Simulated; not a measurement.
The reference is NaF in the rock salt structure (space group Fm-3m, No. 225; a = 4.701 Å). Axes: x, y, z lie along the cube axes.

Computed with plane-wave PAW DFT at the PBE level (unnamed code 420 eV), no spin-orbit coupling.

Perturbation: uniaxial strain ε_zz = +1.50 %, all other strain components held at zero; the atoms relax in the strained cell.

**Question.** Estimate the effect on the stress and energy relative to the base.

**Answer.** The stress (xx, yy, zz, yz, xz, xy; compression positive) is (-0.32, -0.32, -1.22, 0.00, 0.00, 0.00) GPa; the energy increases by 0.8 meV/atom.

No phonon test of stability was made.
